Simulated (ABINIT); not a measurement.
**Input and output of a self-consistent single point for MgSc3Ru2 (P4/mmm, 6 atoms in the cell) (ABINIT)**

Level of theory: PBEsol, norm-conserving pseudopotentials (PseudoDojo nc-sr-04 PBEsol standard) (plane waves; ABINIT).

This input was run:

```
# MgSc3Ru2, PseudoDojo nc-sr-04 PBEsol standard
pp_dirpath "./"
pseudos "Mg.upf, Sc.upf, Ru.upf"
acell 3.2679910000 3.2679910000 10.9242750000 Angstrom
rprim
         1.0000000000    0.0000000000    0.0000000000
         0.0000000000    1.0000000000    0.0000000000
         0.0000000000    0.0000000000    1.0000000000
natom 6
ntypat 3
znucl 12 21 44
typat 1 2 2 2 3 3
xred
         0.5000000000    0.5000000000    0.5000000000
         0.0000000000    0.0000000000    0.0000000000
         0.0000000000    0.0000000000    0.7145500000
         0.0000000000    0.0000000000    0.2854500000
         0.5000000000    0.5000000000    0.8473600000
         0.5000000000    0.5000000000    0.1526400000
ecut 42
occopt 3
tsmear 0.1 eV
nband 48
kptopt 1
ngkpt 7 7 3
nshiftk 1
shiftk 0 0 0
nstep 50
tolvrs 1.0e-11
prtwf 0
prtden 0
prtvol 1
enunit 2
```

Output, abridged:

```
 Symmetries : space group P4/m m m (#123); Bravais tP (primitive tetrag.)

 -outvars: echo values of preprocessed input variables --------
            acell      6.1756079947E+00  6.1756079947E+00  2.0643887950E+01 Bohr
             ecut      4.20000000E+01 Hartree
           enunit           2
              ixc     -116133
         kptrlatt        7    0    0      0    7    0      0    0    3
          kptrlen      4.32292560E+01
            natom           6
            nband          48
            ngfft          40      40     125
             nkpt          20
            nstep          50
             nsym          16
           ntypat           3
           occopt           3
          spgroup         123
           tolvrs      1.00000000E-11
           tsmear      3.67493254E-03 Hartree
            typat      1  2  2  2  3  3
             xred      5.0000000000E-01  5.0000000000E-01  5.0000000000E-01
                       0.0000000000E+00  0.0000000000E+00  0.0000000000E+00
                       0.0000000000E+00  0.0000000000E+00  7.1455000000E-01
                       0.0000000000E+00  0.0000000000E+00  2.8545000000E-01
                       5.0000000000E-01  5.0000000000E-01  8.4736000000E-01
                       5.0000000000E-01  5.0000000000E-01  1.5264000000E-01
            znucl       12.00000   21.00000   44.00000

== DATASET  1 ==================================================================

 Real(R)+Recip(G) space primitive vectors, cartesian coordinates (Bohr,Bohr^-1):
 R(1)=  6.1756080  0.0000000  0.0000000  G(1)=  0.1619274  0.0000000  0.0000000
 R(2)=  0.0000000  6.1756080  0.0000000  G(2)=  0.0000000  0.1619274  0.0000000
 R(3)=  0.0000000  0.0000000 20.6438880  G(3)=  0.0000000  0.0000000  0.0484405
 Unit cell volume ucvol=  7.8731937E+02 bohr^3
 Angles (23,13,12)=  9.00000000E+01  9.00000000E+01  9.00000000E+01 degrees

 getcut: wavevector=  0.0000  0.0000  0.0000  ngfft=  40  40 125
         ecut(hartree)=     42.000   => boxcut(ratio)=   2.05892

12 -116133 1 -1 1510                          pspcod,pspxc,lmax,lloc,mmax
     nproj     2     2     0

12 -116133 2 -1 1642                          pspcod,pspxc,lmax,lloc,mmax
     nproj     2     2     2

12 -116133 2 -1 1584                          pspcod,pspxc,lmax,lloc,mmax
     nproj     2     2     2

   6.78291481E+03                                ecore*ucvol(ha*bohr**3)

_setup2: Arith. and geom. avg. npw (full set) are   10234.184   10234.158

--- !BeginCycle
solver: {iscf: 7, nstep: 50, nline: 4, wfoptalg: 0, }
tolerances: {tolvrs: 1.00E-11, }
...

     iter   Etot(hartree)      deltaE(h)  residm     vres2
 ETOT  1  -405.63533479380    -4.056E+02 1.435E-01 2.610E+04
 ETOT  2  -404.94017414690     6.952E-01 1.768E-02 2.541E+04
 ETOT  3  -406.36417353180    -1.424E+00 7.248E-03 2.562E+03
 ETOT  4  -406.36843682321    -4.263E-03 1.434E-02 3.204E+03
 ETOT  5  -406.42737339477    -5.894E-02 2.675E-03 4.474E+00
 ETOT  6  -406.42787634714    -5.030E-04 4.347E-03 1.175E-01
   [... 9 lines left out ...]
 ETOT 16  -406.42790502074     4.036E-12 5.356E-04 2.693E-09
 ETOT 17  -406.42790502074    -4.036E-12 2.710E-04 1.287E-09
 ETOT 18  -406.42790502077    -2.473E-11 6.207E-04 1.173E-10
 ETOT 19  -406.42790502075     1.495E-11 3.393E-04 1.981E-10
 ETOT 20  -406.42790502074     1.194E-11 6.992E-04 3.789E-13

 At SCF step   20       vres2   =  3.79E-13 < tolvrs=  1.00E-11 =>converged.

 Cartesian components of stress tensor (hartree/bohr^3)
  sigma(1 1)=  1.84138306E-04  sigma(3 2)=  0.00000000E+00
  sigma(2 2)=  1.84138306E-04  sigma(3 1)=  0.00000000E+00
  sigma(3 3)=  1.87095246E-04  sigma(2 1)=  0.00000000E+00

 ----iterations are completed or convergence reached----

 reduced coordinates (array xred) for    6 atoms
       0.500000000000      0.500000000000      0.500000000000
       0.000000000000      0.000000000000      0.000000000000
       0.000000000000      0.000000000000      0.714550000000
       0.000000000000      0.000000000000      0.285450000000
       0.500000000000      0.500000000000      0.847360000000
       0.500000000000      0.500000000000      0.152640000000
 cartesian forces (eV/Angstrom) at end:
    1     -0.00000000000000    -0.00000000000000    -0.00000000000000
    2     -0.00000000000000    -0.00000000000000    -0.00000000000000
    3     -0.00000000000000    -0.00000000000000     0.40716514633535
    4     -0.00000000000000    -0.00000000000000    -0.40716514633535
    5     -0.00000000000000    -0.00000000000000    -0.03336125035532
    6     -0.00000000000000    -0.00000000000000     0.03336125035532
 frms,max,avg= 1.3617653E-01 4.0716515E-01   0.000E+00  0.000E+00  0.000E+00 e/A
 length scales=  6.175607994735  6.175607994735 20.643887950329 bohr
              =  3.267991000000  3.267991000000 10.924275000000 angstroms
 Fermi (or HOMO) energy (hartree) =   0.32816   Average Vxc (hartree)=  -0.40989
 Eigenvalues (hartree) for nkpt=  20  k points:
 kpt#   1, nband= 48, wtk=  0.00680, kpt=  0.0000  0.0000  0.0000 (reduced coord)
  -2.43795   -2.30458   -2.30452   -1.46572   -1.46571   -1.45272   -1.22394   -1.22394
  -1.22374   -1.20377   -1.20285   -1.20267   -1.20267   -1.20255   -1.20255   -0.68786
  -0.68658   -0.67971   -0.67971   -0.67970   -0.67970   -0.67078   -0.66749   -0.66749
   0.11196    0.16096    0.16708    0.20946    0.22045    0.22542    0.23070    0.28463
   0.30197    0.30197    0.30684    0.30684    0.30957    0.31732    0.35540    0.36818
   0.38429    0.41363    0.41363    0.41710    0.42339    0.42986    0.42988    0.43075
      occupation numbers for kpt#   1
   2.00000    2.00000    2.00000    2.00000    2.00000    2.00000    2.00000    2.00000
   2.00000    2.00000    2.00000    2.00000    2.00000    2.00000    2.00000    2.00000
   2.00000    2.00000    2.00000    2.00000    2.00000    2.00000    2.00000    2.00000
   2.00000    2.00000    2.00000    2.00000    2.00000    2.00000    2.00000    1.99999
   1.99839    1.99839    1.99397    1.99397    1.98736    1.90027    0.00121    0.00004
   0.00000    0.00000    0.00000    0.00000    0.00000    0.00000    0.00000    0.00000
 prteigrs : prtvol=0 or 1, do not print more k-points.

 Fermi (or HOMO) energy (eV) =   8.92957   Average Vxc (eV)= -11.15362
 Eigenvalues (   eV  ) for nkpt=  20  k points:
 kpt#   1, nband= 48, wtk=  0.00680, kpt=  0.0000  0.0000  0.0000 (reduced coord)
 -66.34009  -62.71090  -62.70923  -39.88431  -39.88397  -39.53065  -33.30520  -33.30520
 -33.29974  -32.75619  -32.73108  -32.72623  -32.72623  -32.72311  -32.72311  -18.71773
 -18.68287  -18.49578  -18.49578  -18.49560  -18.49560  -18.25276  -18.16328  -18.16328
   3.04654    4.37997    4.54639    5.69966    5.99876    6.13388    6.27773    7.74521
   8.21709    8.21709    8.34948    8.34948    8.42380    8.63484    9.67079   10.01870
  10.45695   11.25542   11.25546   11.34993   11.52106   11.69718   11.69756   11.72126
 prteigrs : prtvol=0 or 1, do not print more k-points.

--- !EnergyTerms
comment             : Components of total free energy in Hartree
kinetic             :  1.52372448920143E+02
hartree             :  1.22464370197956E+02
xc                  : -6.58183917915966E+01
Ewald energy        : -2.39629655423026E+02
psp_core            :  8.61520126598907E+00
local_psp           : -3.88347524096575E+02
non_local_psp       :  3.92022167698693E+00
internal            : -4.06423329250123E+02
'-kT*entropy'       : -4.57577061903525E-03
total_energy        : -4.06427905020742E+02
total_energy_eV     : -1.10594657349350E+04
band_energy         : -4.98954125827578E+01
...

-Cartesian components of stress tensor (GPa)         [Pressure= -5.4465E+00 GPa]
- sigma(1 1)=  5.41753509E+00  sigma(3 2)=  0.00000000E+00
- sigma(2 2)=  5.41753509E+00  sigma(3 1)=  0.00000000E+00
- sigma(3 3)=  5.50453126E+00  sigma(2 1)=  0.00000000E+00

 Calculation completed.
```

The run converged in 20 iterations.

The starting cell comes from a database of computed structures (which also holds hypothetical and non-ambient phases and stackings), without a prior relaxation at this level. Its lattice was rescaled by a random factor within 2.5 % of one. Spin polarisation is off. With a pressure of about -5 GPa the cell is away from its equilibrium volume at this level.

Cost on one core of a shared machine: roughly 30 min.
